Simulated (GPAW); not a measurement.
Zone-centre phonon calculation of ZnAu (P1, 2 atoms in the cell) at several settings

```yaml
crystal:
  lattice:
    - [3.15005, 0.00000, 0.00000]
    - [0.00000, 3.15005, 0.00000]
    - [0.00000, 0.00000, 3.15005]
  atoms:
    - { symbol: Zn, position: [0.49375, 0.50108, 0.50307] }
    - { symbol: Au, position: [0.00625, 0.99892, 0.99693] }
```

Base: PBE, GPAW PAW datasets PBE (gpaw-data 1.0.1) (GPAW). Its settings: mode = pw; ecut = 800 eV; xc = PBE; kpts = 6 6 6; mesh shift (steps) = 0 0 0; occupations.name = methfessel-paxton; occupations.width = 0.272 eV; occupations.order = 1; nbands = -8; symmetry.symmorphic = false; symmetry.tolerance = 0.0005; maxiter = 120. Starting volume 15.63 Å³ per atom.

Each line gives the change from the base single point and the result:

- symmetry.symmorphic: false → default; symmetry.tolerance: 0.0005 → default; convergence.density: default → 1e-05 e/electron; symmetry.point_group: default → false; displacement: default → 0.02 Å: pressure 4.99 GPa; largest force (vector length) 0.168 eV/Å; zone-centre frequencies (cm⁻¹; negative means imaginary) -13, -11, -10, 145, 146, 146.
- symmetry.symmorphic: false → default; symmetry.tolerance: 0.0005 → default; convergence.energy: default → 4e-06 eV/electron; convergence.density: default → 0.0001 e/electron; convergence.eigenstates: default → 4e-10; symmetry.point_group: default → false; displacement: default → 0.02 Å: pressure 4.99 GPa; largest force (vector length) 0.168 eV/Å; zone-centre frequencies (cm⁻¹; negative means imaginary) -6, -5, 1, 145, 145, 146.
- kpts: 6 6 6 → 4 4 4; symmetry.symmorphic: false → default; symmetry.tolerance: 0.0005 → default; convergence.density: default → 1e-05 e/electron; symmetry.point_group: default → false; displacement: default → 0.02 Å: pressure 4.25 GPa; largest force (vector length) 0.155 eV/Å; zone-centre frequencies (cm⁻¹; negative means imaginary) -10, -9, -4, 139, 140, 140.

The starting cell comes from a database of computed structures (which also holds hypothetical and non-ambient phases and stackings), without a prior relaxation at this level. Its atoms were displaced at random from the sites of space group no. 221. In the base run, with a pressure of about 5 GPa the cell is away from its equilibrium volume at this level. Without a gap this mesh is coarse (it stands for a supercell whose shortest vector is 19 Å).

Frequencies belong to this unrelaxed cell. The three lowest modes are the acoustic ones, which are zero at the zone centre by translation: their small values, imaginary or real, are numerical noise and no sign of an instability. ZnAu is a metal, so its optical modes have no LO-TO splitting.
